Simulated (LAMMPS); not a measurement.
Consider a melt made from Pd (fcc), 2048 atoms, at 1830 K and 0 GPa, brought to that temperature within a few picoseconds in molecular dynamics.

Method: classical MD, pair style meam, file library.meam (library.meam-Pd) (LAMMPS).

Problem. Give the volume per atom, the state found, the coordination number as this potential yields it.

Solution. volume per atom: 17.383 ± 0.008 Å³; state found: liquid; coordination number: 9.6 (counted to 3.38 Å).

Caution: the potential MEAM library.meam-Pd is a first-neighbour MEAM set with a 4 Å cutoff, used here without a parameter file and away from the static properties it was fitted to.
